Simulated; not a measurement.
Start of a relaxation of Sc-slab on WS2 (a run towards one local minimum of the spacing) (WS2 trigonal-prismatic (1H); facing Sc atop S, held by symmetry; layers strained to one cell):

```xyz
7
Lattice="3.1594 0.0000 0.0000 -1.5797 2.7361 0.0000 0.0000 0.0000 31.6900" Properties=species:S:1:pos:R:3 pbc="T T T"
S      1.5797     0.9120     9.0000
W      0.0000     1.8241    10.5700
S      1.5797     0.9120    12.1400
Sc     1.5797     0.9120    15.0400
Sc     0.0000     0.0000    17.5900
Sc     1.5797     0.9120    20.1400
Sc     0.0000     0.0000    22.6900
```

Computed with PBE (plane waves to 420 eV, PAW). Scalar-relativistic, without spin–orbit coupling. Its k-point mesh 15×15×1, Fermi–Dirac width 0.05 eV. A dipole correction is on.

Without a dispersion term the force test is met over a range of spacings. Held fixed: the whole cell; x and y of atoms 6, 7 are held; free forces relaxed under 0.012 eV/Å.

What does it relax into, and how much energy is released?

The energy falls by 0.080 eV, and the end has space group P3m1, which the start had and the run cannot lower; the largest move of an atom within the cell is 0.156 Å (Sc4).

```xyz
7
Lattice="3.1594 0.0000 0.0000 -1.5797 2.7361 0.0000 0.0000 0.0000 31.6900" Properties=species:S:1:pos:R:3 pbc="T T T"
S      1.5797     0.9120     8.9877
W      0.0000     1.8241    10.5680
S      1.5797     0.9120    12.1853
Sc     1.5797     0.9120    14.8841
Sc     0.0000     0.0000    17.5126
Sc     1.5797     0.9120    20.2023
Sc     0.0000     0.0000    22.8300
```
